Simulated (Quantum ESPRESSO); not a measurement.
# One base run on ZrC (Fm-3m, 2 atoms in the cell) and variants with one or more settings moved

```
CELL_PARAMETERS angstrom
     -2.31213     0.00000     2.31213
      0.00000     2.31213     2.31213
     -2.31213     2.31213     0.00000
ATOMIC_POSITIONS crystal
  Zr 0.00000 0.00000 0.00000
  C  0.50000 0.50000 0.50000
```

Base run A: PBE, PseudoDojo standard norm-conserving (PBE) pseudopotentials in Quantum ESPRESSO, self-consistent single point.

Its settings: ecutwfc = 85 Ry; occupations = smearing; smearing = fermi-dirac; degauss = 0.0073499 Ry; potentials = {Zr: Zr.upf, C: C.upf}; K_POINTS = automatic 10 10 10 0 0 0; conv_thr = 1e-10 Ry; mixing_beta = 0.3.

The starting cell comes from a database of computed structures (which also holds hypothetical and non-ambient phases and stackings), without a prior relaxation at this level. Its lattice was rescaled by a random factor within 2.5 % of one. In the base run, with a pressure of about 14 GPa the cell is away from its equilibrium volume at this level.

ΔF is the free energy per atom less that of run A. A dash stands where there is no value to compare (another energy zero or no entropy term, no result, no spin, no clean gap, or a mesh too coarse for one). Absolute energies have different zeros for different potentials, functionals, Hubbard and dispersion terms and are not compared across them.

Runs:
- B: degauss: 0.0073499 Ry → 0.02205 Ry; K_POINTS: automatic 10 10 10 0 0 0 → automatic 12 12 12 0 0 0
- C: ecutrho: default → 340 Ry
- D: ecutwfc: 85 Ry → 98 Ry
- E: K_POINTS: automatic 10 10 10 0 0 0 → automatic 10 10 10 1 1 1
- F: 3 x 3 x 1 supercell at the zone centre alone; K_POINTS: automatic 10 10 10 0 0 0 → automatic 1 1 1 0 0 0
- G: vdw_corr: default → grimme-d3; dftd3_version: default → 4; dftd3_threebody: default → false [PBE-D3(BJ)]
- H: input_dft: default → vdw-df2 [vdW-DF2]
- I: mixing_ndim: default → 2
- J: ecutwfc: 85 Ry → 55 Ry; pseudopotentials: {Zr: Zr.upf, C: C.upf} → {Zr: Zr.pbe-spn-kjpaw_psl.1.0.0.UPF, C: C.pbe-n-kjpaw_psl.1.0.0.UPF}; ecutrho: default → 440 Ry
- K: mixing_beta: 0.3 → 0.5; mixing_mode: default → TF

```tsv
run	ΔF (meV/atom)	pressure (GPa)	k-points	valence electrons
A	0.00	13.64	47	16
B	-24.2	13.89	72	16
C	0.00	13.64	47	16
D	-0.18	13.67	47	16
E	-1.25	13.63	110	16
F	698.0	21.07	1	144
G	–	7.94	47	16
H	–	27.44	47	16
I	0.00	13.64	47	16
J	–	13.49	47	16
K	0.00	13.64	47	16
```

Run G against A: The pressure goes from 13.64 to 7.94 GPa.

Run E against A: The free energy drops by 1.2 meV/atom and the pressure moves little (13.64 to 13.63 GPa).

Run B against A: The free energy goes down by 24.2 meV/atom and the pressure goes from 13.64 to 13.89 GPa.
